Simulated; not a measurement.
Functionals compared on the (100) surface of NbAs in its 1x1 cell (cut with top plane 2 As + 2 Nb, bottom plane 2 As + 2 Nb), outermost plane spacing 1.74 Å in the ideal cut, in the program (plane waves, PAW). The structure was relaxed with PBE; the other rows are single points on it, each with its references at the same level. Cutoff 420 eV (500 eV for r2SCAN).

Slab: 28 atoms, As14Nb14, 10.4 Å thick at the start (thin: gaps and levels are the slab's own); k 11x4x1, smearing 0.1 eV, dipole-corrected; all atoms relaxed; start symmetry kept, larger cells not searched; no spin, no spin-orbit, no U. These notes are the PBE run's.

```
functional  surface energy (J/m²)  work function of the top face (eV)  rough cost of the single point
----------  ---------------------  ----------------------------------  ------------------------------
PBE                          2.25                                4.51                               –
LDA                          2.67                                4.78  around 11 core-minutes (rough)
PBEsol                       2.54                                4.59  around 11 core-minutes (rough)
RPBE                            …                                   …    very roughly 11 core-minutes
r2SCAN                       2.42                                4.62    very roughly 20 core-minutes
```

Question: Fill in the missing entries.

Answer: 
- RPBE, surface energy (J/m²): 2.06
- RPBE, work function of the top face (eV): 4.39

The program is a quantum-chemistry and plane-wave code.
